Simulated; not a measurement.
Response to strain and stress in MgS

The parent structure is MgS in the rock salt structure (space group Fm-3m, No. 225; a = 5.230 Å). Axes: x, y, z lie along the cube axes.

Strains are applied to the cell and any free atomic positions relax; under stress the whole cell relaxes.

Level of theory: PBE/PAW, without spin-orbit coupling.

Base values:

| Quantity | Result |
|---|---|
| Smallest direct gap | 3.60 eV |

Q: The aim is a smallest direct gap between 4.63 eV and 4.99 eV. Which of these changes reaches it?
(A) tensor shear ε_yz = +0.33 %
(B) isotropic strain −4.40 %
(C) uniaxial stress, 3 GPa tension along z
(D) uniaxial strain ε_xx = −0.79 %

A: B, isotropic strain −4.40 %. It gives 4.74 eV; uniaxial stress, 3 GPa tension along z gives 3.38 eV; tensor shear ε_yz = +0.33 % gives 3.57 eV; uniaxial strain ε_xx = −0.79 % gives 3.65 eV. Changes not listed may reach it too

Beyond what the load breaks, stability against distortions was not tested.
